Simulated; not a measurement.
# TiC, response to strain

The reference is TiC in the rock salt structure (space group Fm-3m, No. 225; a = 4.328 Å; relaxed with 0.1 eV smearing). Axes: x, y, z lie along the cube axes.

Strains are applied to the cell and any free atomic positions relax.

All numbers come from plane-wave PAW DFT at the r2SCAN level (unnamed code 500 eV), no SOC.

Candidates:
(a) tensor shear ε_xy = +1.71 %
(b) tensor shear ε_xy = +0.57 %
(c) tensor shear ε_xy = +1.14 %
(d) tensor shear ε_xy = +2.00 %
(e) tensor shear ε_xy = +1.43 %

Notes on the quantities. energy relative to the base: free energy F.

Order them by energy relative to the base, lowest first.

(b) tensor shear ε_xy = +0.57 % (+0.8 meV/atom), (c) tensor shear ε_xy = +1.14 % (+3.1 meV/atom), (e) tensor shear ε_xy = +1.43 % (+4.9 meV/atom), (a) tensor shear ε_xy = +1.71 % (+7.0 meV/atom), (d) tensor shear ε_xy = +2.00 % (+9.5 meV/atom)

Stability against distortions was not tested. All final runs are without spin polarisation.
